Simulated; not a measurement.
CsCl-type FeAl was calculated with r²SCAN (plane waves, PAW).

Run with plane-wave cutoff 600 eV, 22×22×22 k mesh, Fermi–Dirac smearing of 0.034 eV, no spin polarisation (semilocal functionals usually make ordered FeAl ferromagnetic, a state not tried here, so the values are those of the non-magnetic state), scalar-relativistic PAW data made under PBE.

Computed at the level's own relaxed cell.

Hill averages of the elastic tensor: K = 196.8 GPa, G = 118.8 GPa. Volume 11.488 Å³/atom, mean atomic mass 41.413 u.

**Question.** Work out the density, the sound velocities of a polycrystal and the elastic Debye temperature, and Pugh's ratio at this level.

**Answer.** ρ = 1.66054 × 41.413/11.488 = 5.986 g/cm³. v_l = √[(K + 4G/3)/ρ] = 7.703 km/s and v_t = √(G/ρ) = 4.455 km/s. The mean follows from 3/v_m³ = 1/v_l³ + 2/v_t³: v_m = 4.945 km/s. Θ_D = (ħ/k_B) v_m (6π²/V)^(1/3) = 76.38 K Å s/km × 4.945 × 1.7274 Å⁻¹ = 652 K, counting all atoms of the cell. K/G = 1.66, to be set beside Pugh's rough bound of 1.75 between brittle and ductile metals.

The program is a code for electronic structure.
